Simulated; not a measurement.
Start of a relaxation of PtTe2 on PtTe2 on PtTe2 (PtTe2 octahedral (1T); facing atoms over hollows or bridges):

```yaml
crystal:
  lattice:
    - [3.97348, 0.00000, 0.00000]
    - [-1.98674, 3.44113, 0.00000]
    - [0.00000, 0.00000, 32.54000]
  atoms:
    - { symbol: Te, position: [0.66667, 0.33333, 0.27658] }
    - { symbol: Pt, position: [0.00000, 0.00000, 0.31930] }
    - { symbol: Te, position: [0.33333, 0.66667, 0.36202] }
    - { symbol: Te, position: [0.66667, 0.33333, 0.45728] }
    - { symbol: Pt, position: [0.00000, 0.00000, 0.50000] }
    - { symbol: Te, position: [0.33333, 0.66667, 0.54272] }
    - { symbol: Te, position: [0.66667, 0.33333, 0.63798] }
    - { symbol: Pt, position: [0.00000, 0.00000, 0.68070] }
    - { symbol: Te, position: [0.33333, 0.66667, 0.72342] }
```

Computed with PBE+D3(BJ) (plane waves to 420 eV, PAW). No spin–orbit coupling. Its k-point mesh 12×12×1, Fermi–Dirac width 0.05 eV. A dipole correction is on.

Held fixed: the whole cell; free forces relaxed under 0.012 eV/Å.

Task: What does it relax into, and how much energy is released?

Result: The energy falls by 0.304 eV, and the end has space group P-3m1, which the start had and the run cannot lower; the largest move of an atom within the cell is 0.666 Å (Pt8).

```yaml
crystal:
  lattice:
    - [3.97348, 0.00000, 0.00000]
    - [-1.98674, 3.44113, 0.00000]
    - [0.00000, 0.00000, 32.54000]
  atoms:
    - { symbol: Te, position: [0.66667, 0.33333, 0.29571] }
    - { symbol: Pt, position: [0.00000, 0.00000, 0.33978] }
    - { symbol: Te, position: [0.33333, 0.66667, 0.38210] }
    - { symbol: Te, position: [0.66667, 0.33333, 0.45701] }
    - { symbol: Pt, position: [0.00000, 0.00000, 0.50000] }
    - { symbol: Te, position: [0.33333, 0.66667, 0.54299] }
    - { symbol: Te, position: [0.66667, 0.33333, 0.61790] }
    - { symbol: Pt, position: [0.00000, 0.00000, 0.66022] }
    - { symbol: Te, position: [0.33333, 0.66667, 0.70429] }
```
